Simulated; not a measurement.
WC: response to strain

Consider WC (space group P-6m2, No. 187; a = 2.922 Å, c = 2.846 Å; relaxed with 0.1 eV smearing). Axes: x lies along a and z along c of the hexagonal cell.

Strains are applied to the cell and any free atomic positions relax.

Calculations: plane-wave PAW DFT at the PBE level (unnamed code 420 eV), no SOC.

Candidates:
(a) uniaxial strain ε_xx = −0.50 %
(b) uniaxial strain ε_xx = +1.00 %
(c) uniaxial strain ε_xx = −1.50 %

Notes on the quantities. energy relative to the base: free energy F.

Order them by energy relative to the base, highest first.

(c) uniaxial strain ε_xx = −1.50 % (+5.4 meV/atom), (b) uniaxial strain ε_xx = +1.00 % (+2.2 meV/atom), (a) uniaxial strain ε_xx = −0.50 % (+0.6 meV/atom)

Stability against distortions was not tested. All final runs are without spin polarisation.
